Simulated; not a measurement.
The starting structures come from a database of crystals and need not be the phases stable at ambient conditions.

 Where the default PAW files enter, the runs use the earlier of the program's two default sets.

Data:

```
CELL_PARAMETERS angstrom
      5.28485     0.00000     0.00000
     -2.64242     5.08043     0.00000
      2.64242     1.37437     4.36559
ATOMIC_POSITIONS crystal
  Li 0.27562 0.91343 0.36219
  Li 0.72438 0.08657 0.63781
  Nb 0.71121 0.56681 0.14440
  Nb 0.28879 0.43319 0.85560
  O  0.22175 0.26759 0.21609
  O  0.77825 0.73241 0.78391
  O  0.48368 0.26759 0.56216
  O  0.51632 0.73241 0.43784
  O  0.82975 0.26759 0.95416
  O  0.17025 0.73241 0.04584
```

Space group of this cell: R-3. The cell is taken as given; by r2SCAN its mean pressure is -8.9 GPa.

The current runs along the normal of the first two printed vectors. κ is given on a 6×6 k-mesh across the current, and left out (–) where the run used another mesh. All runs by the program, plane waves and PAW, without spin-orbit coupling; the base is r2SCAN.

| run | mean pressure (GPa) | gap (eV) | mid-gap κ (1/Å) |
|---|---|---|---|
| base | -8.9 | 4.23 | 0.494 |
| all lengths scaled by 0.98 | 2.5 | ___ | – |
| all lengths scaled by 1.02 | -17.3 | ___ | ___ |
| lda in place of r2scan | -13.9 | 3.76 | 0.464 |
| lengths across the current scaled by 0.98, ions clamped | -1.9 | ___ | – |
| lengths across the current scaled by 1.02, ions clamped | -14.5 | 3.99 | 0.487 |
| lengths along the current scaled by 0.97, ions clamped | -2.9 | 4.28 | 0.488 |
| lengths along the current scaled by 1.03, ions clamped | -13.7 | 3.99 | 0.479 |
| pbesol in place of r2scan | -9.5 | 3.79 | 0.465 |

Task: Fill in the missing entries.

Result: 
- all lengths scaled by 0.98, gap (eV): 4.51
- all lengths scaled by 1.02, gap (eV): 3.94
- all lengths scaled by 1.02, mid-gap κ (1/Å): 0.480
- lengths across the current scaled by 0.98, ions clamped, gap (eV): 4.35
